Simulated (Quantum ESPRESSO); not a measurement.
A self-consistent single point of HfAu2 (I4/mmm, 3 atoms in the cell) with Quantum ESPRESSO.

Method of the run: LDA (PZ), GBRV 1.5 ultrasoft (LDA) pseudopotentials (plane waves; Quantum ESPRESSO).

```yaml
crystal:
  lattice:
    - [-1.77286, 1.77286, 4.35630]
    - [1.77286, -1.77286, 4.35630]
    - [1.77286, 1.77286, -4.35630]
  atoms:
    - { symbol: Hf, position: [0.00000, 0.00000, 0.00000] }
    - { symbol: Au, position: [0.66735, 0.66735, 0.00000] }
    - { symbol: Au, position: [0.33265, 0.33265, 0.00000] }
```

Reference input (self-consistent single point, DFT, LDA (PZ), plane waves, GBRV 1.5 ultrasoft (LDA) pseudopotentials): ecutwfc = 40 Ry; ecutrho = 320 Ry; occupations = smearing; smearing = marzari-vanderbilt; degauss = 0.0036749 Ry; potentials = {Hf: hf_lda_v1.uspp.F.UPF, Au: au_lda_v1.uspp.F.UPF}; K_POINTS = automatic 12 12 12 1 1 1; conv_thr = 1e-10 Ry; mixing_beta = 0.7. This run's input differs from it in these lines:

```diff
@@ -19,3 +19,3 @@
 &ELECTRONS
- conv_thr = 1.0d-10
+ conv_thr = 7.3e-06
  mixing_beta = 0.7
```

Log, with long lists cut:

```
     Self-consistent Calculation

     iteration #  1     ecut=    40.00 Ry     beta= 0.70

     negative rho (up, down):  1.081E-01 0.000E+00

     total energy              =    -386.74660676 Ry
     estimated scf accuracy    <       3.50130662 Ry

     iteration #  2     ecut=    40.00 Ry     beta= 0.70

     negative rho (up, down):  1.091E-01 0.000E+00

     total energy              =    -387.72955583 Ry
     estimated scf accuracy    <       5.39872895 Ry

     iteration #  3     ecut=    40.00 Ry     beta= 0.70

     negative rho (up, down):  1.120E-01 0.000E+00

     total energy              =    -388.49718385 Ry
     estimated scf accuracy    <       0.08140654 Ry

   [... 4 blocks of this kind left out ...]

     iteration #  8     ecut=    40.00 Ry     beta= 0.70

     negative rho (up, down):  1.121E-01 0.000E+00

     total energy              =    -388.55108918 Ry
     estimated scf accuracy    <       0.00012308 Ry

     iteration #  9     ecut=    40.00 Ry     beta= 0.70

     negative rho (up, down):  1.121E-01 0.000E+00
     End of self-consistent calculation

     Number of k-points >= 100: set verbosity='high' to print the bands.

     the Fermi energy is    16.3377 ev

!    total energy              =    -388.55110639 Ry
     estimated scf accuracy    <       0.00000137 Ry
     smearing contrib. (-TS)   =      -0.00000507 Ry
     internal energy E=F+TS    =    -388.55110132 Ry

     convergence has been achieved in   9 iterations

     negative rho (up, down):  1.121E-01 0.000E+00

     Forces acting on atoms (cartesian axes, Ry/au):

     atom    1 type  1   force =     0.00000000    0.00000000    0.00000000
     atom    2 type  2   force =     0.00000000    0.00000000   -0.00036762
     atom    3 type  2   force =     0.00000000    0.00000000    0.00036762

     Total force =     0.000520     Total SCF correction =     0.005597
   [... lines left out ...]

     negative rho (up, down):  1.121E-01 0.000E+00
          total   stress  (Ry/bohr**3)                   (kbar)     P=      -74.90
  -0.00048189   0.00000000  -0.00000000          -70.89        0.00       -0.00
   0.00000000  -0.00048189   0.00000000            0.00      -70.89        0.00
   0.00000000  -0.00000000  -0.00056362            0.00       -0.00      -82.91

   JOB DONE.
```

The run converged in 9 iterations. Against the reference run the free energy hardly moves (within 1 meV/atom), the pressure goes from -7.98 to -7.49 GPa and the largest force goes from 0.020 to 0.009 eV/Å in size and reverses its direction: at this loose threshold, even the sign of so small a force is wrong. The full log also holds: “SCF correction compared to forces is large: reduce conv_thr to get better values”.

The starting cell comes from a database of computed structures (which also holds hypothetical and non-ambient phases and stackings), without a prior relaxation at this level. With a pressure of about -7 GPa the cell is away from its equilibrium volume at this level.

Cost on one core of a shared machine: roughly 3 min.
